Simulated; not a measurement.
The starting structures come from a database of crystals and need not be the phases stable at ambient conditions.

Evanescent states of CsGeBr$_{3}$ (R3m, not sure to be the ambient phase, 5 atoms a cell, 36.4 Å³ an atom) along the normal of (100) in hexagonal axes (not the pseudocubic cube face)

Computed with r2SCAN (plane waves, PAW).

The gap is the functional's own. No spin-orbit coupling. Mid-gap values are interpolated on the energy grid.

Energies count from the valence-band top; κ is the least over a 4×4 mesh across the current.

| E (eV) | κ (1/Å) | where |
|---|---|---|
| 0.04 | 0.045 | off Γ |
| 0.14 | 0.076 | off Γ |
| 0.23 | 0.094 | off Γ |
| 0.32 | 0.107 | off Γ |
| 0.41 | 0.116 | off Γ |
| 0.49 | 0.122 | off Γ |
| 0.58 | 0.127 | off Γ |
| 0.68 | 0.129 | off Γ |
| 0.77 | 0.130 | off Γ |
| 0.85 | 0.129 | off Γ |
| 0.94 | 0.127 | off Γ |
| 1.03 | 0.122 | off Γ |
| 1.12 | 0.117 | off Γ |
| 1.22 | 0.109 | off Γ |
| 1.30 | 0.097 | off Γ |
| 1.40 | 0.077 | off Γ |
| 1.49 | 0.008 | off Γ |

Problem. How thick must the barrier be to attenuate the transmission by 10^4 when the electrodes' Fermi level lies at 0.85 eV, and what attenuation does that film give at 1.03 eV?

Solution. d = 4 ln 10 / (2 × 0.129) = 35.7 Å. At 1.03 eV it gives 4 × 0.122/0.129 = 3.8 decades.
